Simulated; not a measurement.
System: La-vacancy pair (La on one host Ce site, one O site vacant) in ceria (charge state +1). The step: one O atom jumps into the vacancy from a nearby O site (La-vacancy distance between ideal sites 2.37 Å throughout); the atom moves 2.62 Å along (0.00, 0.00, -0.48) of the unit cell; the moving atom starts with neighbours Ce at 2.31, 2 Ce at 2.41; La at 2.45; 2 O at 2.72, 3 O at 2.86 Å and ends with Ce at 2.30, 2 Ce at 2.41; La at 2.45; 2 O at 2.72, 3 O at 2.85 Å. DFT values are from the program (plane-wave PAW, 420 eV unless said) in a cell of 96 host sites, spin-restricted, static, with no finite-size correction. The charge state is imposed; whether it is stable for some Fermi level was not computed. Forms of the defect that were not tried may lie lower. The start lies 0.088 eV above the lowest site run (PBE). For the PBE band: the saddle point's order was not checked, and it lies on a symmetry element of the cell, where a band can be held.

| Level | Forward barrier (eV) | Cost of the band or of the saddle's single point |
|---|---|---|
| CHGNet universal potential (has no charge state), its own band | 0.71 | - |
| PBE, one k-point at (0.250, 0.250, 0.250), band relaxed | 0.80 | around 40 core-minutes (rough) |
| PBE, a 2×2×2 k-point mesh shifted by half a step, same geometries | 0.80 | roughly 6 core-minutes |
| r2SCAN at 500 eV, one k-point at (0.250, 0.250, 0.250), same geometries | 0.85 | roughly 5 core-minutes |

The program is a first-principles code.
